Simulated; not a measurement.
Thickness series in KI

Take KI in the rock salt structure (space group Fm-3m, No. 225; a = 7.1813 Å) as the base. Axes: x, y, z lie along the cube axes.

Free-standing slabs (2 atom(s) a layer) normal to the z axis with 15 Å of vacuum; in-plane cell held at bulk.

Computed with PBE/PAW, no spin-orbit coupling.

Computed cases, in order: 1 layer; 2 layers; 3 layers; 4 layers; 5 layers; 6 layers; 7 layers.

### Question
Between which two neighbouring cases does the gap turn between direct and indirect?

### Answer
Between 1 layer (3.83 eV, indirect, M → Γ) and 2 layers (3.98 eV, direct at Γ). The whole series: 1 layer: 3.83 eV, indirect, M → Γ; 2 layers: 3.98 eV, direct at Γ; 3 layers: 3.92 eV, direct at Γ; 4 layers: 3.91 eV, direct at Γ; 5 layers: 3.90 eV, direct at Γ; 6 layers: 3.89 eV, direct at Γ; 7 layers: 3.89 eV, direct at Γ.

With I present, leaving out spin-orbit coupling can change the band edges. Stability against distortions was not tested. Labels are those of the standard path for the cell's own space group.
